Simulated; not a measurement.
## Hypothetical P6_3/mmc PtSe2, stacking variants

Consider PtSe₂ in the 2H-MoS2 type structure (space group P6_3/mmc, No. 194; a = 3.505 Å, c = 10.737 Å; a hypothetical phase, not in the database extracts checked; layered, stacked along the Cartesian z axis).

Each stacking is fully relaxed; a/√3 is a third of the long diagonal of a hexagonal layer's cell, and shifts in brackets are in units of the in-plane vectors.

Level of theory: plane-wave PAW DFT at the PBEsol-D3(BJ) level (unnamed code 420 eV), no SOC, earlier PAW set.

Notes on the quantities. energy relative to the base: σ→0; to 0.01 eV only: unlike meshes or grids.

| change | energy relative to the base | shortest interatomic distance |
|---|---|---|
| base | 0.00 eV/atom | 253.6 pm |
| two layers a cell, second turned by 180° and shifted by a/√3 one way (Pt above Pt), start P6_3/mmc | -0.08 eV/atom | 255.3 pm |
| two layers a cell, second shifted by a/√3 one way, start P-6m2 | -0.02 eV/atom | 254.2 pm |
| one layer a cell, next layer not shifted, start P-6m2 | +0.08 eV/atom | 254.3 pm |
| one layer a cell, next layer shifted by a/√3 one way, start R3m | -0.01 eV/atom | 252.4 pm |
| two layers a cell, second turned by 180° and shifted by a/√3 the other way (Se above Se), start P6_3/mmc | +0.08 eV/atom | 254.6 pm |

Whether these cells are dynamically stable was not tested. The final runs are not spin-polarised. Magnetic order was not ruled out for these hypothetical cells; none of this describes real PtSe2, which has the 1T (CdI2-type) structure.
